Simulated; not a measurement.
The reference is Pd in the fcc (Cu type) structure (space group Fm-3m, No. 225; a = 3.878 Å; relaxed with 0.1 eV smearing). Axes: x, y, z lie along the cube axes.

Computed with PBEsol, PAW, 420 eV (spin-orbit coupling left out).

Base values:

The shortest interatomic distance is 2.742 Å.

It is then changed as follows: a pure shear with ε_yz = ε_zy = 0.0182, atoms relaxed at fixed cell.

What happens to the stress?

The stress (xx, yy, zz, yz, xz, xy; compression positive) comes out as (-0.1, 0.5, 0.5, -3.2, 0.0, 0.0) GPa.

Predict the new energy relative to the base.

The energy increases by 5.3 meV/atom.

The cells carry an imposed strain or load. Stability against distortions was not tested. The final runs are not spin-polarised.
